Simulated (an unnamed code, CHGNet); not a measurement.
AlSb (zinc blende), {100} plane, cut in the gap of 1.56 Å between Al and Sb layers, slip along 1/2<110> (one of the two unlike <110> directions of this polar plane)

One fault in a tilted periodic cell of 12 layers (18.675 Å high, held); atoms relax along the normal alone, which with the held height raises the peaks somewhat. Slip vector 4.402 Å long. Levels: PBE (unnamed code, plane waves, PAW) and the machine-learned potential CHGNet 0.3.0.

Spin-orbit coupling is left out.

| fraction of slip | CHGNet γ (mJ/m²) | PBE γ (mJ/m²) |
|---|---|---|
| 0.000 | 0 | 0 |
| 0.083 | 18 | … |
| 0.167 | 79 | 240 |
| 0.250 | 185 | 544 |
| 0.333 | 353 | … |
| 0.417 | 493 | 1320 |
| 0.500 | 558 | 1480 |
| 0.583 | 493 | 1320 |
| 0.667 | 353 | … |
| 0.750 | 185 | 544 |
| 0.833 | 79 | 240 |
| 0.917 | 18 | … |

### Question
Fill in the missing entries.

### Answer

- 0.083, PBE γ (mJ/m²): 60
- 0.333, PBE γ (mJ/m²): 949
- 0.667, PBE γ (mJ/m²): 950
- 0.917, PBE γ (mJ/m²): 59

At the PBE peak CHGNet gives 38 % of the PBE energy.
